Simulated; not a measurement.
ferroelectric LiNbO3: the defect V_Nb

The numbers are results of PBE, PAW (plane waves to 420 eV), not measurements. The supercell holds 120 host sites (2×2×1 repeats of a cell of 30 atoms), with a 2×2×2 Γ-centred k-point sampling for the final energies. Site at the start: the Nb site. Energies of charged states are corrected for periodic images (point charge plus alignment at distant sites). Dielectric constants: PBE linear response of the host. Host gap at this level: 3.53 eV. A cell of this size leaves errors of a few tenths of an eV. The semilocal functional narrows the gap, so deep levels can fall outside it. Spin–orbit coupling is left out. Each state is the lowest found from its start.

In at least one state atoms left their starting sites on relaxation (a large move, or an atom on the emptied site), so the name describes the start.

Charges with a result: 0, −1, −2, −3, −4. Others weren't obtained, and one of them could lie lower, also by skipping a charge.

| charge | moment (μB) | point group | largest move off a lattice site (Å) | image correction with alignment (eV) | above the lowest spin state (eV) |
|---|---|---|---|---|---|
| 0 | 3.0 | C1 | 1.48 | 0.00 | 0.00 |
| 0 | 3.0 | C1 | 1.48 | 0.00 | 0.00 |
| −1 | 2.0 | C1 | 1.53 | 0.36 | 0.00 |
| −1† | not spin-polarised | – | 1.50 | 0.35 | 0.37 |
| −2 | 1.0 | C1 | 1.50 | 0.68 | 0.00 |
| −2 | 1.0 | C1 | 1.50 | 0.68 | 0.00 |
| −3 | not spin-polarised | C1 | 1.46 | 1.15 | 0.00 |
| −3 | 2.0 | C1 | 1.45 | 1.32 | 1.20 |
| −4 | 1.0 | C1 | 1.44 | 1.69 | 0.00 |
| −4 | 1.0 | C1 | 1.44 | 1.69 | 0.00 |

† A state of higher energy that isn't settled.

Point groups are those of the whole cell at tolerances of 0.03 and 0.1 Å ("near" where only the looser one holds); none is given for unsettled states.

Starting moments that weren't kept: charge 0 began with 1 μB and ended with 3.0; charge −2 began with 3 μB and ended with 1.0; charge −4 began with 3 μB and ended with 1.0.

Transition levels above the valence-band maximum: ε(0/−1) = 0.15 eV; ε(−1/−2) = 0.35 eV; ε(−2/−3) = 0.62 eV; ε(−3/−4) = 1.54 eV. On the lower envelope of the bound states, inside the gap: (0/−1) at 0.15 eV; (−1/−2) at 0.35 eV; (−2/−3) at 0.62 eV; (−3/−4) at 1.54 eV.

Flagged in the runs: a doubtful potential alignment, a host whose relaxation on this sampling wasn't shown to rest, a strain field that reaches the edge of the cell.

All states together cost about 22 core-hours (a rough figure).
